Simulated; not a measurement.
The parent structure is CoSi (space group P2_13, No. 198; a = 4.4307 Å; non-magnetic). Axes: x, y, z lie along the cube axes.

Method: PBE (PAW; 420 eV plane waves; no spin-orbit coupling).

Base values:

| Item | Value |
|---|---|
| Pressure | 0.0 GPa |

It is then changed as follows: strain tensor (xx, yy, zz, yz, xz, xy) = (−2.10, −1.03, +0.93, −0.76, −0.19, +0.26) %, atoms relaxed at fixed cell.

Q: Predict the new pressure.

A: The pressure (mean of the normal stresses, compression positive) goes from zero to 5.4 GPa.

Q: How does this affect the energy relative to the base?

A: The energy rises by 8.7 meV/atom.

No phonon test of stability was made. Starting moments died away, wholly or in part, for the base; another magnetic solution may exist. The final runs are not spin-polarised.
